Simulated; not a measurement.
B on the Si site (B_Si) in TiSi2 (Fddd) (start: the Si site; 48-site cell, 4×5×4 shifted sampling), Ti-rich (Δμ(Si) = -0.13 eV, Δμ(B) = -0.89 eV, bounded by TiSi (Pnma), TiB2 (P6/mmm); only phases computed here count, gases as isolated molecules at 0 K). Calculation: PBE, PAW (plane waves to 420 eV). In charge state 0 (not spin-polarised) the formation energy is 2.55 eV. The crystal has 4.70 × 10^22 Si sites per cm³.

Problem. Estimate the equilibrium concentration at 1100 K in the dilute limit, leaving out vibrational entropy and degeneracy.

Solution. kT = 0.0948 eV; c = N exp(−E_f / kT) = 4.70 × 10^22 × exp(−26.9) ≈ 10 × 10^10 cm^-3. An error of 0.2 eV in E_f moves this by a factor of 8.
